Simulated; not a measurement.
Band offsets of GaAs less GaP at a (001) junction, both in the zinc blende type on the lattice of GaAs, plain interfaces, from a 6/14 superlattice relaxed at PBE. Every level ran on that geometry; hybrids on coarser meshes.

Levels used, each named beside its values: PBE (plane waves to 420 eV, PAW); r2SCAN (plane waves to 500 eV, PAW); HSE06 (plane waves to 420 eV, PAW); HSE06 with spin-orbit coupling (plane waves to 420 eV, PAW). Geometries and values that name no level are of the first. Values not marked SOC have no spin–orbit coupling; PBE gaps are too small against experiment. Its k-point mesh 8×8×1, Fermi–Dirac width 0.01 eV. HSE06 ran on meshes of its own (5×5×4, 4×4×1, 4×4×3); its edges and gaps are taken over the mesh and over extra points off it, mostly where PBE has its edges.

```
level                     valence offset (eV)  conduction offset (eV)  alignment
------------------------  -------------------  ----------------------  ---------
PBE                                     +0.10                   -0.64     type I
r2SCAN                                  +0.09                   -0.49     type I
HSE06 edges, PBE line-up                  [?]                     [?]        [?]
HSE06                                     [?]                     [?]          –
HSE06+SOC                                 [?]                     [?]        [?]
```

Task: Some entries are withheld; supply them.

Result: 
- HSE06 edges, PBE line-up, valence offset (eV): +0.12
- HSE06 edges, PBE line-up, conduction offset (eV): -0.56
- HSE06 edges, PBE line-up, alignment: type I
- HSE06, valence offset (eV): +0.17
- HSE06, conduction offset (eV): -0.51
- HSE06+SOC, valence offset (eV): +0.27
- HSE06+SOC, conduction offset (eV): -0.60
- HSE06+SOC, alignment: type I

Against the last row, PBE's valence offset differs by -0.17 eV and its conduction offset by -0.04 eV (PBE less that row). The bulk cells ran on 5×5×4 for HSE06 but on 4×4×3 for HSE06+SOC, so the change between these two rows isn't spin–orbit coupling alone. That coupling hardly moves the conduction edges, and the shift in the conduction offset is mostly to be put down to the coarser mesh.
